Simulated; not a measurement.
Consider this model of liquid or glassy (it is in mid-quench) In₉Ga₉Zn₉O₃₃N₂. The frame is taken from the quench, at a set temperature of 1667 K (mean kinetic temperature of the ramp that ends there 1798 K), run with the CHGNet potential and a short-range wall. O and N atoms were pushed apart under 1.9 Å during the dynamics, to hinder bonds among them. The volume is set by the preparation, not predicted. It is a model cell: composition and starting density were chosen by hand, and all elements were melted together. The stretch lasted under a few ps.

```
Ga9In9Zn9N2O33
1.0
    9.19959     0.00000     0.00000
    0.00000     9.19959     0.00000
    0.00000     0.00000     9.19959
In Ga Zn O N
9 9 9 33 2
Cartesian
  3.76450   3.18146   2.73528
  4.36390   0.94346   6.10167
  6.79199   7.15756   5.71497
  7.28396   7.78232   2.35521
  0.60425   5.84066   4.44230
  1.32201   0.81305   2.67934
  7.18509   4.29277   2.66508
  5.66401   7.88625   8.69502
  3.26462   2.86883   8.84655
  7.71654   1.12348   4.34399
  6.47139   1.43319   1.70440
  1.42291   7.02602   1.84258
  7.55628   3.90986   6.08499
  4.44290   5.66738   0.97146
  0.56527   2.81010   7.61813
  3.54010   6.95472   4.77705
  1.71236   2.43150   4.88457
  0.73116   8.70485   5.96708
  7.62225   1.29130   7.16447
  1.70670   5.37506   6.81147
  0.95106   3.91791   1.13441
  4.29174   4.20950   6.13484
  6.22476   4.38909   8.60775
  2.95534   7.90249   8.89880
  4.38659   8.91041   3.09649
  0.06246   0.44022   0.02311
  8.62879   5.93538   8.70031
  0.29868   5.53419   2.26144
  8.10579   2.78124   1.64378
  7.52061   6.17697   3.76518
  8.88883   7.65835   5.19165
  0.26025   0.89326   7.29626
  7.04344   3.07397   4.57305
  3.33192   0.96509   4.19820
  0.31142   4.13703   5.82303
  2.64887   7.16186   6.32382
  4.03133   0.04016   7.88622
  7.30047   7.17731   7.71085
  1.98108   6.98370   3.69892
  7.08042   0.33399   0.02471
  1.03297   7.20329   9.06990
  4.27884   6.40559   8.44495
  5.51964   7.30607   1.50077
  6.60360   0.31452   6.01491
  6.23822   5.00997   6.73625
  5.20631   4.60521   2.23319
  2.13380   2.24628   6.79182
  2.89838   4.54540   1.15299
  6.33683   0.70415   3.32060
  7.34619   5.40090   0.63366
  0.00526   8.34924   2.33088
  1.37146   1.80702   0.64586
  4.81782   2.03255   0.99023
  7.71681   3.10882   7.87265
  2.84801   8.75697   1.91112
  1.23922   4.68108   8.30941
  4.77026   2.81432   7.35693
  0.40408   0.93391   4.69671
  5.06214   7.68120   4.78689
  1.73844   2.77825   3.04792
  3.91618   4.89937   4.28561
  2.68852   4.16538   5.11868
```

All values below come from PBE, scalar-relativistic without spin-orbit coupling (plane waves to 420 eV, PAW). Sampling: the zone centre alone; Fermi-Dirac width 0.1 eV; no spin polarisation.

Q: What static pressure (without the ions' kinetic part) does the frame have on this sampling and cutoff?

A: 52.5 kbar

Q: Which atoms bear the largest forces, and how large is the r.m.s. force component?

A: Ga11 (5.93 eV/Å along [0.20, 0.38, -0.91]), O56 (5.11 eV/Å along [-0.46, -0.65, 0.61]), Ga16 (4.97 eV/Å along [-0.55, -0.81, -0.20]), Ga18 (4.49 eV/Å along [0.69, 0.40, 0.60]), Zn20 (4.27 eV/Å along [0.61, 0.43, -0.67]), O59 (3.44 eV/Å along [0.52, 0.77, -0.36]), Ga10 (3.27 eV/Å along [-0.05, 0.55, 0.83]), O39 (3.24 eV/Å along [0.73, 0.58, -0.37]). The r.m.s. component is 1.37 eV/Å.
